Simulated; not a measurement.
## Pressure series in Mg3Sb2

The parent structure is Mg3Sb2 (space group P-3m1, No. 164; a = 4.596 Å, c = 7.272 Å).

Cell and atoms are relaxed at each pressure.

Level of theory: PBE (PAW, no spin-orbit coupling).

```json
[
 {"P (GPa)": "-2.00", "V (Å³/atom)": "28.081"},
 {"P (GPa)": "-1.00", "V (Å³/atom)": "27.292"},
 {"P (GPa)": "0.30", "V (Å³/atom)": "26.418"},
 {"P (GPa)": "0.70", "V (Å³/atom)": "26.178"},
 {"P (GPa)": "1.49", "V (Å³/atom)": "25.734"},
 {"P (GPa)": "3.00", "V (Å³/atom)": "24.986"},
 {"P (GPa)": "5.00", "V (Å³/atom)": "24.140"},
 {"P (GPa)": "7.49", "V (Å³/atom)": "23.253"}
]
```

Fit a third-order Birch–Murnaghan equation of state.

Least squares on P(V) = (3B₀/2)[(V₀/V)^(7/3) − (V₀/V)^(5/3)]·[1 + (3/4)(B₀′ − 4)((V₀/V)^(2/3) − 1)] gives V₀ = 26.61 Å³/atom, B₀ = 42 GPa and B₀′ = 4.3.

Load acts through the strain it causes; cell and atoms are relaxed under it. No phonon test of stability was made. No other phases were tried under pressure.
